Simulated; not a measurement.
A defect in TiO2 (Pbcn) moves over a barrier of 1.78 eV as the hopping atom shifts by 2.75 Å between its relaxed positions, along (-0.01, 0.31, -0.44) in fractions of the conventional cell (host supercell of 96 sites, k-mesh 2×2×2 shifted). The numbers are results of PBE, PAW (plane waves to 420 eV), not measurements.

Each figure is the lowest single hop between equivalent sites among the routes that converged and passed our checks, counted from the lowest site run. It need not be the barrier to long-range diffusion, and untried routes may lie lower. Climbing-image NEB, static nuclei, fixed cells, no finite-size correction; on the finer meshes named, energies are single points at the band's geometries. Saddle orders were checked for a part of the study's bands only and are not shown. Vacancies start on their lattice site; split forms were not set up. Charge states are imposed.

**Question.** Which of these computed defects is it?
A. interstitial Li, charge +1
B. interstitial O, charge -2
C. O vacancy, charge +2
D. Ti vacancy, charge -4

**Answer.** D, Ti vacancy, charge -4. The others have 0.45 eV (O vacancy, charge +2), 0.25 eV (interstitial O, charge -2), 1.10 eV (interstitial Li, charge +1).
